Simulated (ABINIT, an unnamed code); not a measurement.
An ABINIT input for a self-consistent single point of NaSrMg6 (Amm2, 8 atoms in the cell) (DFT, PBEsol, plane waves, norm-conserving pseudopotentials (PseudoDojo nc-sr-04 PBEsol standard)):

```
# NaSrMg6, PseudoDojo nc-sr-04 PBEsol standard
pp_dirpath "./"
pseudos "Na.upf, Sr.upf, Mg.upf"
acell 3*1.0
rprim
        10.2175979778    0.0000000000    0.0000000000
         0.0000000000    6.4708190932   11.3079982976
         0.0000000000   -6.4708190932   11.3079982976
natom 8
ntypat 3
znucl 11 38 12
typat 1 2 3 3 3 3 3 3
xred
         0.0000000000    0.8396100000    0.8396100000
         0.5000000000    0.6661500000    0.6661500000
         0.0000000000    0.3192400000    0.8398400000
         0.0000000000    0.8398400000    0.3192400000
         0.0000000000    0.3324500000    0.3324500000
         0.5000000000    0.1694900000    0.6698900000
         0.5000000000    0.6698900000    0.1694900000
         0.5000000000    0.1633500000    0.1633500000
ecut 44
ixc -116133
occopt 7
tsmear 0.00183747
nband 51
kptopt 1
ngkpt 4 3 3
nshiftk 1
shiftk 0 0 0
nstep 80
toldfe 1.0e-09
prtwf 0
prtden 0
prtvol 1
enunit 1
```

Problem. Give the unnamed-code input for the same structure, mesh, smearing and functional.

Solution. One input that does it (others would too):

Unnamed-code input:
```yaml
crystal:
  lattice:
    - [5.40692000, 0.00000000, 0.00000000]
    - [0.00000000, 3.42421000, 5.98393500]
    - [0.00000000, -3.42421000, 5.98393500]
  atoms:
    - { symbol: Na, position_ang: [0.00000000, -0.00000000, 10.04834333] }
    - { symbol: Sr, position_ang: [2.70346000, 0.00000000, 7.97239660] }
    - { symbol: Mg, position_ang: [0.00000000, -1.78264373, 6.93585938] }
    - { symbol: Mg, position_ang: [0.00000000, 1.78264373, 6.93585938] }
    - { symbol: Mg, position_ang: [0.00000000, 0.00000000, 3.97871838] }
    - { symbol: Mg, position_ang: [2.70346000, -1.71347468, 5.02279536] }
    - { symbol: Mg, position_ang: [2.70346000, 1.71347468, 5.02279536] }
    - { symbol: Mg, position_ang: [2.70346000, 0.00000000, 1.95495156] }
kpoints:
  mp_grid: { grid: [4, 3, 3] }
hamiltonian:
  xc: pbesol
  pseudopotentials: { paw: { folder: ./paw }, kind: paw }
scf:
  occupations: { method: gaussian, width: 0.05 eV }
output:
  forces: true
  eigenvalues: true
  stress: true
```

Basis settings and potentials, where a program has them, do not carry over. This input uses DFT, PBEsol, plane waves, PAW files made with PBE.

The starting cell comes from a database of computed structures (which also holds hypothetical and non-ambient phases and stackings), without a prior relaxation at this level.
